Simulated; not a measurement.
Terminations of the (113) surface of germanium, measured from the surface '1 pair of surface atoms bonded, H on every dangling bond'. Atoms come from or go to: C: graphite, Cl: ½ Cl2(g), Ge: germanium, H: ½ H2(g), Si: silicon. ΔE is the energy of forming the row's surface from that one (negative: more stable at these reservoirs); the vacuum level's shift is aligned on the shared bottom. No zero-point or thermal terms. These are constructed structures in small cells; real faces may alloy, dewet or reconstruct in larger ones, and not all known structures of the face are among them. Slabs of about 14 Å with all that they carry, Fermi-Dirac smearing of 0.025 eV. Bottom of the slabs: built like the top, H on every dangling bond, free. Relaxed from the named starts with such symmetry as they have, on meshes of like density; energies extrapolated to zero smearing; no spin-orbit coupling, no U. Spin-polarised runs, if any, are marked in brackets, and their order is one that fits the cell; the others ran without spin. Where a second, spin-polarised start was run, the lower counts. A dash marks a value that is undefined for that row (no clear gap, or no work function of a gapped slab) or was not read reliably on its mesh.

Method: PBE (plane waves to 420 eV, PAW).

```csv
surface,atoms added per 1x1,ΔE per 1x1 (eV),slab gap (eV),shift of the vacuum level (eV),work function (eV)
"1 pair of surface atoms bonded, Si on one of 4 atoms of the third shell, Cl on every dangling bond","+2 Cl, -0.5 Ge, -2 H, +0.5 Si",___,0.75,1.59,–
"1 pair of surface atoms bonded, Si on the surface atoms and those under them, no caps (1 Si–Si bonds formed)","-4 Ge, -2 H, +4 Si",1.55,0.54,0.33,–
"1 pair of surface atoms bonded, Si on all atoms bonded under the surface atoms, H on every dangling bond","-2 Ge, +2 Si",0.12,___,0.01,–
"1 pair of surface atoms bonded, Si on one of 4 surface atoms, H on every dangling bond","-0.5 Ge, +0.5 Si",-0.04,0.77,-0.01,–
"1 pair of surface atoms bonded, Si on one of 4 atoms of the third shell, no caps","-0.5 Ge, -2 H, +0.5 Si",0.82,___,0.00,–
"1 pair of surface atoms bonded, one H, on a paired Ge at depth 0.0 Å [spin, 0.9 μB a cell]",-1.5 H,0.76,–,0.18,4.66
"1 pair of surface atoms bonded, C on one of 4 surface atoms, no caps (3 C–Ge bonds formed)","+0.5 C, -0.5 Ge, -2 H",1.85,0.38,0.05,–
"1 pair of surface atoms bonded, Si on one of 4 atoms under the surface, no caps","-0.5 Ge, -2 H, +0.5 Si",0.87,0.37,0.03,–
"1 pair of surface atoms bonded, Cl on 3 of 4 dangling bonds, none on a paired Ge at depth 0.0 Å [spin, 0.8 μB a cell]","+1.5 Cl, -2 H",-1.79,–,1.43,6.01
"1 pair of surface atoms bonded, Si on one of 4 surface atoms, Cl on every dangling bond","+2 Cl, -0.5 Ge, -2 H, +0.5 Si",-2.88,0.75,1.48,–
```

Question: Complete the blanks.

Answer: 
- 1 pair of surface atoms bonded, Si on one of 4 atoms of the third shell, Cl on every dangling bond, ΔE per 1x1 (eV): -2.71
- 1 pair of surface atoms bonded, Si on all atoms bonded under the surface atoms, H on every dangling bond, slab gap (eV): 0.84
- 1 pair of surface atoms bonded, Si on one of 4 atoms of the third shell, no caps, slab gap (eV): 0.41
